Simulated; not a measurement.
A structure of (Zr,Si)O2 alloy cell Zr5O16Si3 (monoclinic (baddeleyite) start) off equilibrium:

```yaml
crystal:
  lattice:
    - [10.17174, -0.00766, -1.59674]
    - [0.02930, 4.83860, 0.18486]
    - [0.06134, 0.18440, 5.44194]
  atoms:
    - { symbol: Zr, position: [0.15445, 0.42085, 0.74573] }
    - { symbol: Zr, position: [0.63133, 0.49572, 0.68196] }
    - { symbol: Zr, position: [0.34724, 0.57037, 0.27706] }
    - { symbol: Si, position: [0.88462, 0.49907, 0.33605] }
    - { symbol: Si, position: [0.40101, 0.95847, 0.80883] }
    - { symbol: Zr, position: [0.86986, 0.91182, 0.77045] }
    - { symbol: Si, position: [0.09005, 0.02776, 0.21115] }
    - { symbol: Zr, position: [0.64913, 0.07237, 0.20592] }
    - { symbol: O, position: [0.03582, 0.11757, 0.90466] }
    - { symbol: O, position: [0.52897, 0.21700, 0.86034] }
    - { symbol: O, position: [0.46835, 0.85036, 0.10975] }
    - { symbol: O, position: [0.95129, 0.76285, 0.15382] }
    - { symbol: O, position: [0.45858, 0.75762, 0.60779] }
    - { symbol: O, position: [0.97054, 0.61771, 0.62160] }
    - { symbol: O, position: [0.02096, 0.24179, 0.38758] }
    - { symbol: O, position: [0.52918, 0.34538, 0.35516] }
    - { symbol: O, position: [0.27029, 0.73561, 0.88825] }
    - { symbol: O, position: [0.69798, 0.82562, 0.89170] }
    - { symbol: O, position: [0.22311, 0.26256, 0.13306] }
    - { symbol: O, position: [0.79254, 0.33582, 0.08154] }
    - { symbol: O, position: [0.30378, 0.21082, 0.64101] }
    - { symbol: O, position: [0.78315, 0.25015, 0.54202] }
    - { symbol: O, position: [0.18662, 0.78007, 0.37200] }
    - { symbol: O, position: [0.75116, 0.73266, 0.41257] }
```

Method: PBE (plane waves to 420 eV, PAW). No spin–orbit coupling. Its k-point mesh 2×4×4, Fermi–Dirac width 0.01 eV.

**Question.** What forces act on the atoms (eV/Å, in the order given), and what is the pressure?

**Answer.** 
| atom | Fx | Fy | Fz |
|---|---|---|---|
| Zr1 | -0.005 | -0.111 | 0.186 |
| Zr2 | -0.204 | -0.194 | 0.149 |
| Zr3 | 0.132 | 0.108 | -0.275 |
| Si4 | -0.266 | -0.103 | 0.173 |
| Si5 | 0.092 | 0.053 | 0.166 |
| Zr6 | -0.043 | 0.297 | -0.016 |
| Si7 | 0.130 | -0.062 | -0.095 |
| Zr8 | 0.062 | 0.146 | 0.053 |
| O9 | -0.087 | 0.059 | -0.251 |
| O10 | 0.123 | 0.322 | -0.231 |
| O11 | 0.081 | -0.089 | 0.014 |
| O12 | -0.064 | -0.139 | -0.016 |
| O13 | 0.093 | -0.091 | -0.115 |
| O14 | 0.021 | 0.006 | 0.111 |
| O15 | -0.047 | -0.044 | 0.067 |
| O16 | 0.068 | -0.047 | 0.143 |
| O17 | -0.285 | -0.270 | 0.065 |
| O18 | 0.467 | -0.146 | -0.404 |
| O19 | 0.161 | 0.262 | -0.042 |
| O20 | -0.286 | -0.076 | 0.109 |
| O21 | -0.358 | 0.250 | 0.104 |
| O22 | 0.014 | -0.109 | -0.005 |
| O23 | 0.313 | -0.258 | -0.068 |
| O24 | -0.112 | 0.234 | 0.181 |

Pressure: -2.71 GPa.
